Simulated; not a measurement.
zinc blende GaP, (110) cell, strained to Si -3.0% (held in plane at the lattice of Si strained by -3 %): strain -3.61 and -3.68 % in plane, +2.19 % along the normal after relaxing.

```xyz
4
Lattice="3.7530 0.0000 0.0000 0.0000 5.3033 0.0000 0.0000 0.0000 3.9787" Properties=species:S:1:pos:R:3 pbc="T T T"
Ga     0.0000    -0.0245     0.0000
P      1.8765     1.3503     0.0000
Ga     1.8765     2.6272     1.9894
P      0.0000     4.0020     1.9894
```

Methods: PBE (plane waves to 420 eV, PAW); r2SCAN (plane waves to 500 eV, PAW); PBE with spin-orbit coupling (plane waves to 420 eV, PAW); HSE06 (plane waves to 420 eV, PAW); HSE06 with spin-orbit coupling (plane waves to 420 eV, PAW). Geometries and values that name no level are of the first. Values not marked SOC have no spin–orbit coupling; PBE gaps are too small against experiment. Its k-point mesh 8×6×8, Fermi–Dirac width 0.01 eV. HSE06 ran on meshes of its own (5×4×5, 5×3×4); its edges and gaps are taken over the mesh and over extra points off it, mostly where PBE has its edges.

All levels ran on one geometry.

```json
[
 {"level": "PBE", "mesh": "8×6×8", "gap (eV)": "0.87", "valence edge over the mean potential (eV)": "4.03", "conduction edge (eV)": "4.90"},
 {"level": "r2SCAN", "mesh": "8×6×8", "gap (eV)": "1.09", "valence edge over the mean potential (eV)": "3.86", "conduction edge (eV)": "4.94"},
 {"level": "HSE06", "mesh": "5×4×5", "gap (eV)": "…", "valence edge over the mean potential (eV)": "…", "conduction edge (eV)": "…"},
 {"level": "PBE+SOC", "mesh": "8×6×8", "gap (eV)": "0.86", "valence edge over the mean potential (eV)": "4.04", "conduction edge (eV)": "4.90"},
 {"level": "HSE06+SOC", "mesh": "5×3×4", "gap (eV)": "…", "valence edge over the mean potential (eV)": "…", "conduction edge (eV)": "…"}
]
```

**Question.** What belongs in the gaps?

**Answer.** 
- HSE06, gap (eV): 1.52
- HSE06, valence edge over the mean potential (eV): 3.59
- HSE06, conduction edge (eV): 5.12
- HSE06+SOC, gap (eV): 1.52
- HSE06+SOC, valence edge over the mean potential (eV): 3.61
- HSE06+SOC, conduction edge (eV): 5.13
